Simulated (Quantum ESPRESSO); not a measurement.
## Quick settings and what they miss: V3Si (Pm-3n, 8 atoms in the cell)

Self-consistent single point.

```
V3Si
1.0
    4.61341     0.00000     0.00000
    0.00000     4.61341     0.00000
    0.00000     0.00000     4.61341
V Si
6 2
Direct
  0.25000   0.00000   0.50000
  0.75000   0.00000   0.50000
  0.50000   0.75000   0.00000
  0.50000   0.25000   0.00000
  0.00000   0.50000   0.75000
  0.00000   0.50000   0.25000
  0.00000   0.00000   0.00000
  0.50000   0.50000   0.50000
```
Moments meant for the start (each program seeds them in its own way; μB, in the order of the atoms V V V V V V Si Si): 2.0 2.0 2.0 2.0 2.0 2.0 0.0 0.0.

Method: PBE, PseudoDojo standard norm-conserving (PBE) pseudopotentials (plane waves; Quantum ESPRESSO).

Base settings: ecutwfc = 85 Ry; occupations = smearing; smearing = cold; degauss = 0.0073499 Ry; nspin = 2; potentials = {V: V.upf, Si: Si.upf}; K_POINTS = automatic 5 5 5 1 1 1; conv_thr = 1e-10 Ry; mixing_beta = 0.5.

Tight run (finer mesh or higher cutoff; not a proven limit): ecutwfc: 85 Ry → 119 Ry; conv_thr: 1e-10 Ry → 7.3e-11 Ry; K_POINTS: automatic 5 5 5 1 1 1 → automatic 7 7 7 1 1 1. It gave Fermi level (on the code's own zero) 16.94 eV; pressure 12.04 GPa; size of the cell's spin moment 0.35 μB; site moments (μB, in the program's spheres or projections) V 0.04, V 0.04, V 0.04, V 0.04, V 0.04, V 0.04, Si 0.00, Si 0.00.

Quick runs, as changes from the base:
- A: the base itself
- B: ecutwfc: 85 Ry → 42 Ry; K_POINTS: automatic 5 5 5 1 1 1 → automatic 2 2 2 1 1 1
- C: ecutwfc: 85 Ry → 59 Ry; K_POINTS: automatic 5 5 5 1 1 1 → automatic 4 4 4 1 1 1; potentials: PseudoDojo standard norm-conserving (LDA) [LDA (PW92)]

Energies are extrapolated to zero smearing width, which holds to low order in the width alone (under cold and Methfessel-Paxton smearing the free energy itself is taken).

Dashes: time of B, under 30 s; energy of C, another energy zero.

† marks runs with another functional, U, potentials or spin treatment: their distance from the tight run is not a convergence error alone.

The count of work is k-points × plane waves × bands × iterations; it is no time. Core times come from one kind of shared machine and are given to one figure; runs under 30 s give none.

The starting cell comes from a database of computed structures (which also holds hypothetical and non-ambient phases and stackings), without a prior relaxation at this level. Its lattice was rescaled by a random factor within 2.5 % of one. The moments shrank to a small part of their start, a low-spin state that need not be the lowest. In the base run, with a pressure of about 12 GPa the cell is away from its equilibrium volume at this level.

```
run  energy less tight (meV/atom)  pressure less tight (GPa)  size of the net moment less tight (μB/atom)  count of work / tight  core time / tight (rough)
---  ----------------------------  -------------------------  -------------------------------------------  ---------------------  -------------------------
A                            -2.4                      -0.22                                         0.08                   0.28                        0.2
B                          3010.4                    -158.77                                         0.21                 0.0064                          –
C†                              –                     -33.24                                         0.11                  0.042                       0.03
```

Among the runs at the tight run's level, the energy misses run from 2.4 to 3010.4 meV/atom.

Left out of this page: 3 runs of the series outside the window shown, repeating another row's setting, or not comparable.
